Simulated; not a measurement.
Cell of (CsPbBr3)4/(CsSnBr3)4 cubic perovskite (001) superlattice on CsSnBr3 +3.0% (CsPbBr3 and CsSnBr3 held in this type, which need not be the stable form; untilted and non-polar, as the cell's symmetry holds it, where a distortion can lie lower), with its geometry taken from a PBE run:

```
CELL_PARAMETERS angstrom
      6.06670     0.00000     0.00000
      0.00000     6.06670     0.00000
      0.00000     0.00000    47.28143
ATOMIC_POSITIONS crystal
  Cs 0.00000 0.00000 0.00057
  Br 0.50000 0.50000 0.00077
  Pb 0.50000 0.50000 0.06421
  Br 0.50000 0.00000 0.06411
  Br 0.00000 0.50000 0.06411
  Cs 0.00000 0.00000 0.12739
  Br 0.50000 0.50000 0.12744
  Pb 0.50000 0.50000 0.19072
  Br 0.50000 0.00000 0.19069
  Br 0.00000 0.50000 0.19069
  Cs 0.00000 0.00000 0.25399
  Br 0.50000 0.50000 0.25399
  Pb 0.50000 0.50000 0.31726
  Br 0.50000 0.00000 0.31728
  Br 0.00000 0.50000 0.31728
  Cs 0.00000 0.00000 0.38059
  Br 0.50000 0.50000 0.38054
  Pb 0.50000 0.50000 0.44377
  Br 0.50000 0.00000 0.44386
  Br 0.00000 0.50000 0.44386
  Cs 0.00000 0.00000 0.50741
  Br 0.50000 0.50000 0.50721
  Sn 0.50000 0.50000 0.56878
  Br 0.50000 0.00000 0.56881
  Br 0.00000 0.50000 0.56881
  Cs 0.00000 0.00000 0.63059
  Br 0.50000 0.50000 0.63055
  Sn 0.50000 0.50000 0.69226
  Br 0.50000 0.00000 0.69228
  Br 0.00000 0.50000 0.69228
  Cs 0.00000 0.00000 0.75399
  Br 0.50000 0.50000 0.75399
  Sn 0.50000 0.50000 0.81572
  Br 0.50000 0.00000 0.81570
  Br 0.00000 0.50000 0.81570
  Cs 0.00000 0.00000 0.87739
  Br 0.50000 0.50000 0.87743
  Sn 0.50000 0.50000 0.93920
  Br 0.50000 0.00000 0.93917
  Br 0.00000 0.50000 0.93917
```

Method: HSE06 with spin-orbit coupling (plane waves to 420 eV, PAW).  Its k-point mesh 3×3×1, Fermi–Dirac width 0.01 eV. HSE06 ran on meshes of its own (3×3×1); its edges and gaps are taken over the mesh and over extra points off it, mostly where PBE has its edges.

Question: Give the plane-averaged electrostatic potential energy of an electron along the normal (the smooth PAW potential), about its mean over the cell.

Answer: 
```
z (Å)   V (eV)
------  ------
0.000    -3.31
0.591    -0.60
1.034     2.98
1.625     4.08
2.069     2.59
2.660    -5.93
3.251    -7.43
3.694    -1.41
4.285     3.83
4.728     3.93
5.319     0.77
5.762    -2.70
6.353    -2.35
6.944     2.49
7.388     4.03
7.979     3.06
8.422    -2.56
9.013    -8.21
9.604    -2.68
10.047    3.01
10.638    4.03
11.082    2.53
11.673   -2.31
12.116   -3.23
12.707    0.70
13.298    3.92
13.741    3.85
14.332   -1.28
14.775   -7.39
15.366   -6.03
15.957    2.51
16.401    4.06
16.992    2.96
17.435   -0.59
18.026   -3.32
18.469   -1.30
19.060    3.27
19.651    3.98
20.095    1.89
20.686   -6.74
21.129   -7.88
21.720   -0.17
22.311    3.99
22.754    3.83
23.345    0.16
23.788   -2.98
24.379   -1.90
24.823    1.91
25.414    4.02
26.005    2.07
26.448   -3.31
27.039   -5.27
27.482   -1.59
28.073    3.67
28.664    3.60
29.108    0.80
29.699   -3.19
30.142   -2.34
30.733    2.50
31.176    4.01
31.767    2.67
32.358   -4.00
32.801   -5.41
33.393   -0.60
33.836    3.41
34.427    3.80
35.018    0.11
35.461   -2.98
36.052   -1.85
36.495    1.99
37.086    4.05
37.530    3.11
38.121   -3.29
38.712   -5.26
39.155   -1.59
39.746    3.66
40.189    3.93
40.780    0.79
41.371   -3.19
41.815   -2.33
42.406    2.51
42.849    4.01
43.440    2.68
43.883   -2.44
44.474   -5.42
45.065   -0.62
45.508    3.38
46.099    3.76
46.543    1.38
47.134   -3.02
```
